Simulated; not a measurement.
## Point defect Ti on the Hf site + O vacancy in monoclinic HfO2

Level of theory: PBE, PAW (plane waves to 420 eV). A supercell of 96 sites (2×2×2 repeats of a cell of 12 atoms) was used; the energies come from a 2×2×2 shifted sampling of its zone. Sites at the start: the Hf site; O(1) 2.05 Å away. Charged cells carry a point-charge image correction with potential alignment at far atoms. Dielectric constants: PBE linear response of the host. Host gap at this level: 4.04 eV. Finite-size and sampling errors can reach tenths of an eV here. PBE underestimates the host's gap, which shifts levels and can delocalise carriers. Spin–orbit coupling is left out, which matters for these heavy elements, and no Hubbard U is applied to the open shells. Each state is the lowest found from its start.

Formation energies E_f are given with the Fermi level at the valence-band maximum. Chemical conditions: Hf-rich (Δμ(Hf) = 0.00 eV, Δμ(O) = -5.19 eV, Δμ(Ti) = -0.13 eV, bounded by Ti3O (P-31c); only phases computed here count, gases as isolated molecules at 0 K); O-rich (Δμ(Hf) = -10.38 eV, Δμ(O) = 0.00 eV, Δμ(Ti) = -9.15 eV, bounded by anatase TiO2; only phases computed here count, gases as isolated molecules at 0 K). Reference phases: Hf: hcp Hf, O: O2 molecule in a box, Ti: hcp Ti.

The name describes the start; the neighbours show where the atoms ended.

Charges with a result: +2, +1, 0. Others weren't obtained, and one of them could lie lower, also by skipping a charge.

| charge | moment (μB) | point group | largest move off a lattice site (Å) | neighbours of the last Ti atom of the defect at the end (Å) | image correction with alignment (eV) | E_f, Hf-rich (eV) | E_f, O-rich (eV) | above the lowest spin state (eV) |
|---|---|---|---|---|---|---|---|---|
| +2 | not spin-polarised | C1 | 0.48 | O 1.90, O 1.93, O 2.01, O 2.05, O 2.10, O 2.13 | -0.22 | -3.09 | 0.74 | 0.00 |
| +1 | 1.0 | C1 | 0.28 | O 1.96, O 2.05, O 2.11, O 2.12, O 2.12, O 2.13 | -0.19 | -0.49 | 3.34 | 0.00 |
| 0 | not spin-polarised | C1 | 0.23 | O 1.96, O 2.02, O 2.12, O 2.14, O 2.16, O 2.57 | 0.00 | 2.39 | 6.22 | 0.00 |
| 0 | 2.0 | C1 | 0.15 | O 2.03, O 2.08, O 2.16, O 2.20, O 2.20, O 2.21 | 0.00 | 2.46 | 6.28 | 0.07 |

Point groups are those of the whole cell at tolerances of 0.03 and 0.1 Å ("near" where only the looser one holds); none is given for unsettled states.

Transition levels above the valence-band maximum: ε(+2/+1) = 2.60 eV; ε(+1/0) = 2.88 eV. On the lower envelope of the bound states, inside the gap: (+2/+1) at 2.60 eV; (+1/0) at 2.88 eV.

Flagged in the runs: a host whose relaxation on this sampling wasn't shown to rest, a strain field that reaches the edge of the cell.

All states together cost about 7 core-hours (a rough figure).
